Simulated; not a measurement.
Starting structure for a constructed model of the (110) surface of bcc Mo, a layer of Zn in place of the second plane (bottom of the slab: a bare face, its two planes held).

```xyz
6
Lattice="2.7373 0.0000 0.0000 -0.9124 2.5808 0.0000 0.0000 0.0000 27.0000" Properties=species:S:1:pos:R:3 pbc="T T T"
Mo     0.9124     1.2904     8.1044
Mo     0.0000     0.0000    10.3394
Mo     0.9124     1.2904    12.5745
Mo     0.0000     0.0000    14.8095
Zn     0.9124     1.2904    16.8526
Mo     0.0000     0.0000    18.8956
```

Method: PBE (plane waves to 420 eV, PAW).

Set-up: 6 atoms, 10.8 Å thick at the start with caps and adatoms (thin: gaps and levels are the slab's own); mesh 14x14x1; 0.1 eV smearing; dipole correction on; 2 atoms held, the rest relaxed; held to the start's symmetry, so lower structures may exist; no spin, no spin-orbit, no U. Held atoms (counted from 1): 1, 2.

### Question
Which atoms move most when this structure relaxes, how far, and what energy is gained?

### Answer
the energy falls by 0.15 eV. In PBE it lies 0.25 eV a 1x1 cell over the lowest computed structure of the same composition (a layer of Zn in place of the third plane). Moves over a fifth of the largest (Å, atoms counted from 1):

```tsv
atom	Δx	Δy	Δz
Mo6	0.00	0.00	0.30
Zn5	0.00	0.00	0.15
```

Path of the relaxation:

```csv
step,E − E_final (eV),largest force component (eV/Å)
1,0.154,1.220
2,0.016,0.320
3,0.000,0.052
4,0.000,0.006
```
